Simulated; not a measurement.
Start of a relaxation of tetragonal MoSi2 (1 0 1) on 3C silicon carbide (1 1 0) (film strained to the substrate, started from cuts of the bulks and a machine-learned relaxation; slabs C20Si20 and Mo6Si16, which can lie off the formulas), prepared with a machine-learned potential:

```xyz
62
Lattice="3.0971 0.0000 0.0089 3.0971 8.7600 -0.0743 0.5982 3.7407 27.4810" Properties=species:S:1:pos:R:3 pbc="T T T"
C      0.7875     0.8268     0.8798
C      3.8832     5.4715     0.8241
C      2.3314     3.1645     2.3180
C      5.4278     7.6095     2.5606
C      0.7782     1.0622     4.0119
C      3.8757     5.3431     3.9406
C      2.3226     3.2261     5.5273
C      5.4193     7.6060     5.5415
C      0.7672     1.0599     7.1083
C      3.8641     5.4236     7.0693
C      2.3067     3.2584     8.6351
C      5.4032     7.6405     8.6147
C      3.8438     9.8499    10.1277
C      3.8435     5.4668    10.1693
C      2.2818     3.2968    11.7408
C      5.3798     7.6777    11.7108
C      3.8183     9.9038    13.2226
C      3.8179     5.5249    13.2665
C      2.2785     3.3484    14.8332
C      2.2369     7.7280    14.7967
Si     3.8796     8.6615     2.4666
Si     3.8796     4.2706     2.3417
Si     2.3361     1.9062     0.8909
Si     2.3339     6.4559     1.1104
Si     3.8709     8.7153     5.4963
Si     3.8712     4.3096     5.5271
Si     2.3269     2.1505     3.9641
Si     2.3268     6.4406     4.0347
Si     3.8545     8.7363     8.5900
Si     3.8553     4.3518     8.6306
Si     2.3155     2.1529     7.0929
Si     2.3153     6.5199     7.0751
Si     3.8311     8.7670    11.6763
Si     3.8305     4.3865    11.7204
Si     2.2953     2.1849    10.1971
Si     2.2952     6.5617    10.1616
Si     3.8047     8.7994    14.7311
Si     3.8081     4.4185    14.7739
Si     2.2721     2.2183    13.2956
Si     2.2673     6.5999    13.2566
Mo     2.8693     8.5426    18.5081
Mo     1.6238     4.1775    18.5751
Mo     6.0495     9.9533    21.4888
Mo     4.5664     5.4319    21.5679
Mo     6.0405    11.2851    24.7285
Mo     4.4968     6.9399    24.3081
Si     2.5501     2.8429    16.6730
Si     5.0324     7.2038    16.6387
Si     3.4120     5.4157    16.8939
Si     4.1771     9.8169    16.8440
Si     3.0982     3.5754    20.5736
Si     4.4602     8.0464    20.4927
Si     3.0925     6.0787    19.4928
Si     4.4529    10.4798    19.3666
Si     2.9731     4.9037    23.7651
Si     4.4920     9.4567    23.5237
Si     2.9674     7.3825    22.2821
Si     1.3797     3.0878    22.7328
Si     2.9427     6.3033    26.1439
Si     4.4864    10.0972    26.5001
Si     2.9436     8.6960    25.3905
Si     1.3897     3.7797    26.5792
```

Calculation: PBE (plane waves to 420 eV, PAW). No spin–orbit coupling; the runs are not spin-polarised. Its k-point mesh 9×3×1, Fermi–Dirac width 0.05 eV.

Held fixed: cell quantities a, b, gamma; free forces relaxed under 0.04 eV/Å.

### Question
What does it relax into, and how much energy is released?

### Answer
The energy falls by 4.798 eV, and the end has space group P1.

```xyz
62
Lattice="3.0971 0.0002 0.0141 3.0985 8.7491 -0.4345 0.6459 2.5866 27.1393" Properties=species:S:1:pos:R:3 pbc="T T T"
C      0.6892     0.1689     0.8241
C      3.6550     4.5460     0.6116
C      2.1699     2.4426     2.2105
C      5.2575     6.8163     2.0026
C      0.6031     0.3252     3.8752
C      3.7117     4.6996     3.6657
C      2.1501     2.5918     5.3070
C      5.2481     6.9665     5.0995
C      0.5944     0.4830     6.9626
C      3.6917     4.8588     6.7530
C      2.1359     2.7519     8.4016
C      5.2336     7.1246     8.1996
C      3.6783     9.3917     9.6141
C      3.6777     5.0180     9.8440
C      2.1217     2.9052    11.4974
C      5.2194     7.2908    11.3068
C      3.6644     9.5459    12.6964
C      3.6636     5.2055    12.9027
C      2.1084     3.1219    14.5183
C      2.1074     7.4000    14.4276
Si     3.7173     7.8978     1.9604
Si     3.7104     3.5254     2.1829
Si     2.2196     1.2754     0.7111
Si     2.1254     5.6522     0.4853
Si     3.6987     8.0601     5.0421
Si     3.6998     3.6859     5.2664
Si     2.1541     1.4145     3.8190
Si     2.1612     5.7886     3.5967
Si     3.6853     8.2181     8.1318
Si     3.6846     3.8458     8.3556
Si     2.1430     1.5768     6.9139
Si     2.1433     5.9517     6.6935
Si     3.6712     8.3768    11.2157
Si     3.6704     3.9998    11.4410
Si     2.1286     1.7355    10.0052
Si     2.1292     6.1123     9.7964
Si     3.6567     8.4896    14.2676
Si     3.6572     4.1876    14.4629
Si     2.1147     1.8849    13.1054
Si     2.1149     6.2710    12.9104
Mo     3.6390     8.2467    18.1803
Mo     2.0892     4.0374    18.4254
Mo     6.7065     9.6867    21.0642
Mo     5.1874     5.3054    21.3316
Mo     6.6002    11.0351    23.9685
Mo     5.2677     6.6627    24.1908
Si     2.0979     2.6501    16.3555
Si     5.1958     7.0680    16.4033
Si     3.6458     5.0727    16.6906
Si     3.6467     9.6748    16.2312
Si     3.6252     3.3662    20.3454
Si     5.1811     7.7879    20.1503
Si     3.6390     5.8918    19.3178
Si     5.1807    10.2399    18.8094
Si     3.6415     4.7488    23.3302
Si     5.1372     9.1449    23.0768
Si     3.6601     7.2223    22.1717
Si     2.0312     2.8436    22.3666
Si     2.2276     4.2656    25.4472
Si     3.9183     6.1570    26.1623
Si     3.4234     8.6463    25.2212
Si     1.7328     1.7820    26.3764
```
